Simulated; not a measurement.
# As: stacking variants

The reference is As in the A7 type structure (space group R-3m, No. 166; a = 3.7611 Å, c = 10.7335 Å (hexagonal axes); layered).

Each stacking is fully relaxed; shifts [u, v] are in units of the layer's in-plane vectors (at 120° in hexagonal layers), while a₁, a₂ are such vectors taken at 60°.

Calculations: r2SCAN+rVV10 (PAW, without spin-orbit coupling).

Notes on the quantities. energy relative to the base: σ→0; to 0.01 eV only: unlike meshes or grids.

```json
[
 {"case": "base", "volume per atom": "21.91 Å³", "band gap": "zero", "layer repeat distance": "–", "energy relative to the base": "0.00 eV/atom"},
 {"case": "two layers a cell, second turned by 180° and shifted by 2(a₁+a₂)/3, start P6_3/mmc", "volume per atom": "29.90 Å³", "band gap": "0.99 eV", "layer repeat distance": "5.45 Å", "energy relative to the base": "+0.05 eV/atom"},
 {"case": "one layer a cell, next layer shifted by (a₁+a₂)/3, start R-3m", "volume per atom": "29.66 Å³", "band gap": "0.93 eV", "layer repeat distance": "5.40 Å", "energy relative to the base": "+0.04 eV/atom"},
 {"case": "two layers a cell, second turned by 180° and shifted by [0, 0], start P6_3mc", "volume per atom": "24.34 Å³", "band gap": "zero", "layer repeat distance": "4.31 Å", "energy relative to the base": "0.00 eV/atom"},
 {"case": "one layer a cell, next layer shifted by 2(a₁+a₂)/3 (the A7 stacking itself), start R-3m", "volume per atom": "21.92 Å³", "band gap": "zero", "layer repeat distance": "3.58 Å", "energy relative to the base": "0.00 eV/atom"},
 {"case": "one layer a cell, next layer shifted by [0, 0], start P-3m1", "volume per atom": "25.15 Å³", "band gap": "zero", "layer repeat distance": "4.51 Å", "energy relative to the base": "0.00 eV/atom"},
 {"case": "two layers a cell, second shifted by (a₁+a₂)/3, start P-3m1", "volume per atom": "27.76 Å³", "band gap": "0.33 eV", "layer repeat distance": "10.01 Å for two unequally spaced layers (the other rows are per layer)", "energy relative to the base": "+0.03 eV/atom"}
]
```

Relaxations started from symmetric cells, and stability against distortions was not tested.
